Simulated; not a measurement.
**SiO2 (model structure, started from the 2H-MoS2 type, P6₃/mmc, No. 194, 6 atoms in the cell): properties by level of theory**

```csv
level (code),lattice constant a (Å),lattice parameter c (Å)
PBE,2.624,11.702
PBEsol,[?],11.413
PBE-D3(BJ),[?],9.889
```

Problem. Fill in the missing entries.

Solution. 
- PBEsol, lattice constant a (Å): 2.604
- PBE-D3(BJ), lattice constant a (Å): 2.613

The program's density-functional and Hartree–Fock values are scalar-relativistic unless marked +SOC, with PAW data made under PBE.

Computed values are for the static lattice. The structure is layered, and PBE and PBEsol lack long-range dispersion, so they barely bind the layers: their c is only roughly determined, and the small difference between the two shouldn't be read closely.

A model structure was made by putting elements into a prototype or built by hand; it is no filed structure, need not be a known phase, and can be a saddle point held by its symmetry.
